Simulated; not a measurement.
SrTe: biaxial strain +0.42 %, plane normal [111], relaxed out of plane

Base system: SrTe in the rock salt structure (space group Fm-3m, No. 225; a = 6.6067 Å). Axes: x, y, z lie along the cube axes.

It is then changed as follows: tensile biaxial strain of 0.42 % in the plane normal to [111], as in epitaxy on a mismatched substrate; the out-of-plane cell vector and the atoms relax.

Computed with PBEsol, PAW, 420 eV (no SOC). Γ-centred 9×9×9 mesh, Fermi–Dirac width 0.05 eV.

The volume per atom grows by 0.16 Å³ (36.05 Å³ → 36.21 Å³) and the space group changes from Fm-3m (No. 225) to R-3m (No. 166). The shortest interatomic distance rises by 0.005 Å, from 3.303 Å to 3.308 Å and the energy hardly moves. The band gap falls by 0.01 eV to 1.56 eV and the gap character amounts to indirect, Γ → F. The smallest direct gap stays essentially unchanged (2.33 eV against 2.32 eV) and the electron mass is still 1.3 mₑ along k, 0.24 mₑ across (at X). The hole mass is 0.17 mₑ out of plane, 0.58 mₑ in plane (at Γ) and the valence-band top at Γ (three highest levels, from the VBM) changes from 0.00, 0.00, 0.00 eV to 0.00, -0.04, -0.04 eV. The valley order (the lowest conduction-band minima on the path, energy above the VBM, named in the base's zone) goes from X along ⟨100⟩ 1.57 eV; Γ 2.82 eV to X along [001] 1.56 eV; Γ 2.77 eV and the out-of-plane strain comes out as -0.39 %.

Final structure (turned so that z lies along the plane normal):

```
CELL_PARAMETERS angstrom
      4.69124     0.00000     0.00000
      2.34562     4.06273     0.00000
      2.34562    -1.35424     3.79950
ATOMIC_POSITIONS crystal
  Sr 0.00000 0.00000 0.00000
  Te 0.00000 0.50000 0.50000
```

Spin-orbit coupling, missing from the scalar runs, can matter with Te. Effective masses come from finite differences of ±0.01 Å⁻¹. Along k means along the line from Γ to the band edge. No phonon test of stability was made. Labels are those of the standard path for the cell's own space group.
